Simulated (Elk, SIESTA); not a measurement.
A SIESTA input for a self-consistent single point of a sheet of ZrSe2 (3 atoms in the cell) (DFT, LDA PW92, numerical atomic orbitals DZP, PseudoDojo LDA standard norm-conserving potentials (rewritten from UPF to PSML)):

```
# files in the folder: Zr.psml Se.psml (PseudoDojo LDA standard)
SystemName  ZrSe2
SystemLabel siesta

NumberOfAtoms                3
NumberOfSpecies              2
%block ChemicalSpeciesLabel
  1 40 Zr
  2 34 Se
%endblock ChemicalSpeciesLabel
LatticeConstant              1.0 Ang
%block LatticeVectors
     3.736733000    0.000000000    0.000000000
    -1.868367000    3.236106000    0.000000000
     0.000000000    0.000000000   17.099870000
%endblock LatticeVectors
AtomicCoordinatesFormat      Bohr
%block AtomicCoordinatesAndAtomicSpecies
     0.000000000    0.000000000   16.157035533  1
    -0.000004161    4.076904739   19.085982935  2
     3.530704201    2.038449312   13.228088132  2
%endblock AtomicCoordinatesAndAtomicSpecies

XC.functional                LDA
XC.authors                   PW92
PAO.BasisSize                DZP
PAO.EnergyShift              0.01 Ry
MeshCutoff                   300 Ry
%block kgrid.MonkhorstPack
    7   0   0  0.0
    0   7   0  0.0
    0   0   1  0.0
%endblock kgrid.MonkhorstPack
OccupationFunction           MP
OccupationMPOrder            0
ElectronicTemperature        136.0 meV

MaxSCFIterations             150
SCF.Mixer.Method             Pulay
SCF.Mixer.Weight             0.2
SCF.Mixer.History            6
SCF.DM.Tolerance             1.0E-05
Diag.ParallelOverK           true
WriteForces                  true
```

Translate this input to Elk.

This is the input that was run; spellings and numerical settings could be chosen otherwise.

```
tasks
  0

xctype
  3

rgkmax
  7.0

rmtscf
  0.94

stype
  0

swidth
  0.00499791

avec
    7.0614022925    0.0000003978    0.0000000000
   -3.5307014908    6.1153535728    0.0000000000
    0.0000000000    0.0000000000   32.3140710667

sppath
  'species/'

atoms
  2   : nspecies
  'Zr.in'   : spfname
  1   : natoms; atposl, bfcmt below
  0.0000000000  0.0000000000  0.5000000000    0.0 0.0 0.0
  'Se.in'   : spfname
  2   : natoms; atposl, bfcmt below
  0.3333333333  0.6666666667  0.5906400000    0.0 0.0 0.0
  0.6666666667  0.3333333333  0.4093600000    0.0 0.0 0.0

ngridk
  7 7 1
```

Basis, cutoffs, solver keys and any potentials are the target program's own. This input uses DFT, LDA (PW92), all-electron FP-LAPW, Elk's shipped species files, default APW+lo basis. LDA parametrisations can differ slightly between programs.

The starting cell was generated: these elements placed on a structure prototype, without a prior relaxation; it need not be a known phase or ordering of this composition. Its lattice was rescaled in the plane by a random factor within 2.5 % of one.
